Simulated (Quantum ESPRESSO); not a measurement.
## Quantum ESPRESSO run on AlCo₃C (Pm-3m, 5 atoms in the cell): self-consistent single point

Method of the run: LDA (PW92), PseudoDojo standard norm-conserving (LDA) pseudopotentials (plane waves; Quantum ESPRESSO).

This input was run:

```fortran
&control
   calculation = 'scf',
   outdir = './out',
   pseudo_dir = './',
   tprnfor = .true.,
   tstress = .true.,
/
&system
   ibrav = 0,
   nat = 5,
   ntyp = 3,
   ecutwfc = 100,
   occupations = 'smearing',
   smearing = 'marzari-vanderbilt',
   degauss = 0.0099958,
/
&electrons
   conv_thr = 1.0d-10,
/
ATOMIC_SPECIES
Al    26.9815  Al.upf
Co    58.9332  Co.upf
C     12.0110  C.upf
CELL_PARAMETERS angstrom
   3.7858270000     0.0000000000     0.0000000000
   0.0000000000     3.7858270000     0.0000000000
   0.0000000000     0.0000000000     3.7858270000
ATOMIC_POSITIONS bohr
Al    0.0000000000    0.0000000000    0.0000000000
Co    0.0000000000    3.5770880926    3.5770880926
Co    3.5770880926    0.0000000000    3.5770880926
Co    3.5770880926    3.5770880926    0.0000000000
C     3.5770880926    3.5770880926    3.5770880926
K_POINTS automatic
6 6 6  0 0 0
```

Log, with long lists cut:

```
     Message from routine setup:
     using ibrav=0 with symmetry is DISCOURAGED, use correct ibrav instead
     G-vector sticks info
     --------------------
     sticks:   dense  smooth     PW     G-vecs:    dense   smooth      PW
     Sum        1617    1617    481                49509    49509    7809

     bravais-lattice index     =            0
     lattice parameter (alat)  =       7.1542  a.u.
     unit-cell volume          =     366.1667 (a.u.)^3
     number of atoms/cell      =            5
     number of atomic types    =            3
     number of electrons       =        58.00
     number of Kohn-Sham states=           35
     kinetic-energy cutoff     =     100.0000  Ry
     charge density cutoff     =     400.0000  Ry
     scf convergence threshold =      1.0E-10
     mixing beta               =       0.7000
     number of iterations used =            8  plain     mixing
     Exchange-correlation= SLA  PW   NOGX NOGC
                           (   1   4   0   0   0   0   0)

     crystal axes: (cart. coord. in units of alat)
               a(1) = (   1.000000   0.000000   0.000000 )
               a(2) = (   0.000000   1.000000   0.000000 )
               a(3) = (   0.000000   0.000000   1.000000 )

     reciprocal axes: (cart. coord. in units 2 pi/alat)
               b(1) = (  1.000000  0.000000  0.000000 )
               b(2) = (  0.000000  1.000000  0.000000 )
               b(3) = (  0.000000  0.000000  1.000000 )

     ./Al.upf
     Pseudo is Norm-conserving + core correction, Zval =  3.0
     Using radial grid of 1854 points,  6 beta functions with:

     ./Co.upf
     Pseudo is Norm-conserving + core correction, Zval = 17.0
     Using radial grid of 1372 points,  6 beta functions with:

     ./C.upf
     Pseudo is Norm-conserving + core correction, Zval =  4.0
     Using radial grid of 1234 points,  4 beta functions with:

     atomic species   valence    mass     pseudopotential
     Al                3.00    26.98150     Al( 1.00)
     Co               17.00    58.93320     Co( 1.00)
     C                 4.00    12.01100     C ( 1.00)

     48 Sym. Ops., with inversion, found

   Cartesian axes

     site n.     atom                  positions (alat units)
         1        Al     tau(   1) = (   0.0000000   0.0000000   0.0000000  )
         2        Co     tau(   2) = (   0.0000000   0.5000000   0.5000000  )
         3        Co     tau(   3) = (   0.5000000   0.0000000   0.5000000  )
         4        Co     tau(   4) = (   0.5000000   0.5000000   0.0000000  )
         5        C      tau(   5) = (   0.5000000   0.5000000   0.5000000  )

     number of k points=    20  Marzari-Vanderbilt smearing, width (Ry)=  0.0100
                       cart. coord. in units 2pi/alat
        k(    1) = (   0.0000000   0.0000000   0.0000000), wk =   0.0092593
        k(    2) = (   0.0000000   0.0000000   0.1666667), wk =   0.0555556
        k(    3) = (   0.0000000   0.0000000   0.3333333), wk =   0.0555556
   [... 17 lines left out ...]

     Dense  grid:    49509 G-vectors     FFT dimensions: (  45,  45,  45)

     Initial potential from superposition of free atoms

     starting charge      57.9971, renormalised to      58.0000

     Self-consistent Calculation

     iteration #  1     ecut=   100.00 Ry     beta= 0.70
     Davidson diagonalization with overlap
     ethr =  1.00E-02,  avg # of iterations =  2.5

     Threshold (ethr) on eigenvalues was too large:
     Diagonalizing with lowered threshold

     Davidson diagonalization with overlap
     ethr =  7.95E-04,  avg # of iterations =  1.2

     total energy              =    -933.65743670 Ry
     estimated scf accuracy    <       0.44276715 Ry

     iteration #  2     ecut=   100.00 Ry     beta= 0.70
     Davidson diagonalization with overlap
     ethr =  7.63E-04,  avg # of iterations =  3.0

     total energy              =    -933.71921787 Ry
     estimated scf accuracy    <       0.83038284 Ry

     iteration #  3     ecut=   100.00 Ry     beta= 0.70
     Davidson diagonalization with overlap
     ethr =  7.63E-04,  avg # of iterations =  2.3

     total energy              =    -933.86479134 Ry
     estimated scf accuracy    <       0.06399948 Ry

   [... 6 blocks of this kind left out ...]

     iteration # 10     ecut=   100.00 Ry     beta= 0.70
     Davidson diagonalization with overlap
     ethr =  6.57E-12,  avg # of iterations =  2.0

     total energy              =    -933.87940901 Ry
     estimated scf accuracy    <          1.5E-10 Ry

     iteration # 11     ecut=   100.00 Ry     beta= 0.70
     Davidson diagonalization with overlap
     ethr =  2.52E-13,  avg # of iterations =  3.5

     End of self-consistent calculation

          k = 0.0000 0.0000 0.0000 (  6187 PWs)   bands (ev):

   -79.2627 -79.2393 -79.2393 -43.4134 -43.4134 -43.4134 -42.7344 -42.7344
   -42.7344 -42.7228 -42.7228 -42.7228   1.1583   7.2255  11.2733  11.2733
    11.2733  11.5996  11.5996  11.5996  11.8510  11.8510  13.7023  13.7023
    13.9257  13.9257  13.9257  14.7432  14.7432  14.7432  15.0263  18.0047
    18.2229  18.2229  18.2229

          k = 0.0000 0.0000 0.1667 (  6171 PWs)   bands (ev):

   -79.2613 -79.2407 -79.2393 -43.4128 -43.4128 -43.4122 -42.7359 -42.7339
   -42.7339 -42.7239 -42.7239 -42.7231   1.3469   7.3172  10.2913  10.9192
    10.9192  11.6572  11.8507  11.8507  11.8512  12.0437  13.7039  13.7725
    13.8591  13.9164  13.9164  14.7434  14.8871  14.8871  14.9101  17.6480
    18.4434  18.4914  18.4914

   [... 18 blocks of this kind left out ...]

     the Fermi energy is    14.8740 ev

!    total energy              =    -933.87940901 Ry
     estimated scf accuracy    <          2.6E-11 Ry
     smearing contrib. (-TS)   =       0.00082549 Ry
     internal energy E=F+TS    =    -933.88023450 Ry

     The total energy is F=E-TS. E is the sum of the following terms:
     one-electron contribution =    -534.98895486 Ry
     hartree contribution      =     302.38573834 Ry
     xc contribution           =    -173.24974804 Ry
     ewald contribution        =    -528.02726994 Ry

     convergence has been achieved in  11 iterations

     Forces acting on atoms (cartesian axes, Ry/au):

     atom    1 type  1   force =     0.00000000    0.00000000    0.00000000
   [... zero for the other atoms too ...]

     Total force =     0.000000     Total SCF correction =     0.000000

          total   stress  (Ry/bohr**3)                   (kbar)     P=     -240.78
  -0.00163680   0.00000000   0.00000000         -240.78        0.00        0.00
   0.00000000  -0.00163680   0.00000000            0.00     -240.78        0.00
   0.00000000   0.00000000  -0.00163680            0.00        0.00     -240.78

   JOB DONE.
```

The run converged in 11 iterations.

The starting cell comes from a database of computed structures (which also holds hypothetical and non-ambient phases and stackings), without a prior relaxation at this level. Its lattice was rescaled by a random factor within 2.5 % of one. Spin polarisation is off. With a pressure of about -24 GPa the cell is away from its equilibrium volume at this level.

Cost on one core of a shared machine: roughly 80 s.
